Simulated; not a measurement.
**Pulling apart fcc Pb on a (100) plane**

A periodic column of 5 atoms of fcc Pb on a (100) plane, 12.6 Å high with a cross-section of 12.69 Å², is opened rigidly by δ between two planes (Pb and Pb) that lie 2.52 Å apart in the crystal; no atom relaxes. E is the energy per area over the closed crystal. It reaches 0.69 J/m² at δ = 3.5 Å and 0.701 J/m² at 7 Å, which is taken as W, the work of separation into unrelaxed faces. Rose's binding relation, made for metals, has E = W·[1 - (1 + t)·exp(-t)] with t = δ/λ, so each row gives a t, and t should be a line through zero in δ. At large t a small error in W moves t much: 1 % in W is about 0.05 at t = 3. These are PBE (plane waves to 420 eV, PAW) values and carry that method's errors. All rows share a 12×12×4 k mesh and Fermi-Dirac smearing of 0.1 eV (energies taken to zero smearing), without spin polarisation or spin-orbit coupling.

```
δ (Å)     t  E (J/m²)
-----  ----  --------
0.30   0.42     0.046
0.45   0.65     0.096
0.60   0.89     0.156
0.80   1.21     0.239
1.00   1.55     0.321
1.70      ?         ?
```

Task: Fit t against δ with a straight line, and predict the withheld value at δ = 1.70.

Result: With u = δ - 0.63, the rows have u = -0.33000, -0.18000, -0.03000, 0.17000, 0.37000. Means: u 0, t 0.944. About the means, the sum of products is 0.49690 and the sum of squares of u is 0.30800; the slope is their ratio. Least squares gives t = 0.944 + 1.613·u. Residuals (row less fit): 0.008, -0.004, -0.006, -0.008, 0.009; standard error 0.009 (degrees of freedom: 3). The slope gives λ = 0.62 Å, and the line's value at δ = 0 is -0.07, where the relation has zero. The relation's largest opening stress is W/(e·λ) = 0.701/(2.718 × 0.62) × 10 = 4 GPa; the steepest step between computed openings has 4 GPa. At the withheld row, u = 1.07000, so t = 0.944 + 1.613 × 1.07000 = 2.670. The calculation gives 2.78, 0.110 above the prediction (4.7 % of the range of t in the table). The row lies outside the fitted rows, so this is an extrapolation.

 Openings of 0.15, 1.3, 2.2 and 2.8 Å were run too and aren't shown. Only series are tabulated where E rises all the way to W of 0.6 J/m² or more and the shown t lie near a line through zero, so the table doesn't show how often the relation holds.

In energy, the predicted t means E = 0.701 × [1 - (1 + 2.67)·exp(-2.67)] = 0.52 J/m², against 0.54 J/m² from the run.

Each row is one calculation, so residuals can be the form's limits or numerical noise.
